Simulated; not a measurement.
Consider Pt in the fcc (Cu type) structure (space group Fm-3m, No. 225; a = 3.9703 Å). Axes: x, y, z lie along the cube axes.

Method: PBE (PAW; 420 eV plane waves; no spin-orbit coupling).

For the base:

- Shortest interatomic distance: 2.807 Å

Now apply this change: a free-standing slab of 5 layers (5 atoms, 1 a layer) is cut normal to [111], with 15 Å of vacuum and the in-plane cell held at bulk.

**Question.** What does the calculation give for the change of the spacing d12 from its bulk value of 2.292 Å, excess energy per area of both faces, shortest interatomic distance and change of the spacing d23 from its bulk value of 2.292 Å after the change?

**Answer.** The change of the spacing d12 from its bulk value of 2.292 Å is +0.8 %; the excess energy per area of both faces (slab less bulk energy over the cell's area: twice a surface energy) is 3.1 J/m² (uncertain by up to 0.1 J/m²); the shortest interatomic distance falls by 0.0208 Å, from 2.807 Å to 2.787 Å; the change of the spacing d23 from its bulk value of 2.292 Å is -1.1 %.

Slab and bulk use different k-meshes, which limits the precision of the excess energy. Stability against distortions was not tested. All final runs are without spin polarisation.
